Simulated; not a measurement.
Start of a relaxation of (SrO)6/(BaO)6 rock salt (001) superlattice on BaO -1.0%:

```xyz
24
Lattice="3.9018 0.0000 0.0000 0.0000 3.9018 0.0000 0.0000 0.0000 31.5989" Properties=species:S:1:pos:R:3 pbc="T T T"
Sr     0.0000     0.0000     0.0000
O      1.9509     1.9509     0.0000
Sr     1.9509     1.9509     2.4601
O      0.0000     0.0000     2.4601
Sr     0.0000     0.0000     4.9202
O      1.9509     1.9509     4.9202
Sr     1.9509     1.9509     7.3804
O      0.0000     0.0000     7.3804
Sr     0.0000     0.0000     9.8405
O      1.9509     1.9509     9.8405
Sr     1.9509     1.9509    12.3006
O      0.0000     0.0000    12.3006
Ba     0.0000     0.0000    14.9339
O      1.9509     1.9509    14.9339
Ba     1.9509     1.9509    17.7402
O      0.0000     0.0000    17.7402
Ba     0.0000     0.0000    20.5466
O      1.9509     1.9509    20.5466
Ba     1.9509     1.9509    23.3529
O      0.0000     0.0000    23.3529
Ba     0.0000     0.0000    26.1593
O      1.9509     1.9509    26.1593
Ba     1.9509     1.9509    28.9657
O      0.0000     0.0000    28.9657
```

These are PBE (plane waves to 420 eV, PAW) values and carry that method's errors. No spin–orbit coupling. Its k-point mesh 6×6×1, Fermi–Dirac width 0.01 eV.

Held fixed: cell quantities a, b, angles; free forces relaxed under 0.02 eV/Å.

### Question
What does it relax into, and how much energy is released?

### Answer
The energy falls by 0.087 eV, and the end has space group P4/nmm, which the start had and the run cannot lower.

```xyz
24
Lattice="3.9018 0.0000 0.0000 0.0000 3.9018 0.0000 0.0000 0.0000 31.9464" Properties=species:S:1:pos:R:3 pbc="T T T"
Sr     0.0000     0.0000    -0.0732
O      1.9509     1.9509    -0.0542
Sr     1.9509     1.9509     2.4456
O      0.0000     0.0000     2.4374
Sr     0.0000     0.0000     4.9596
O      1.9509     1.9509     4.9633
Sr     1.9509     1.9509     7.4762
O      0.0000     0.0000     7.4726
Sr     0.0000     0.0000     9.9903
O      1.9509     1.9509     9.9985
Sr     1.9509     1.9509    12.5090
O      0.0000     0.0000    12.4900
Ba     0.0000     0.0000    15.1582
O      1.9509     1.9509    15.0962
Ba     1.9509     1.9509    17.9837
O      0.0000     0.0000    18.0184
Ba     0.0000     0.0000    20.7831
O      1.9509     1.9509    20.7584
Ba     1.9509     1.9509    23.5991
O      0.0000     0.0000    23.6238
Ba     0.0000     0.0000    26.3985
O      1.9509     1.9509    26.3638
Ba     1.9509     1.9509    29.2241
O      0.0000     0.0000    29.2860
```
